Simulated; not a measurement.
Ge (diamond structure), {100} plane, cut in the gap of 1.44 Å, slip along 1/2<110>. One fault in a tilted cell, atoms relaxed along the normal alone, height held. The relaxation kept the symmetry of its start, so a lower minimum of less symmetry isn't excluded. Γ-centred 7×7×2 mesh, Fermi-Dirac smearing of 0.05 eV. On the geometry relaxed with PBE (plane waves, PAW), PBE's highest fault energy of the shifts 1/6, 1/3, 1/2 and 2/3 is 1.55 J/m². Spin-orbit coupling is left out.

### Question
What does r2SCAN give on the same geometry, and which way does PBE differ? What does the single point cost against one with a GGA (PBEsol)?

### Answer
2.12 J/m²: PBE lies below it by 27 %. The others differ from it by -23 % (LDA), -27 % (PBEsol). A single point costs under twice PBEsol's. r2SCAN is a yardstick, not the exact value, and runs at PBE's lattice, where the bulk stands at -4.4 GPa in LDA, -2.7 GPa in PBEsol, -2.8 GPa in r2SCAN.
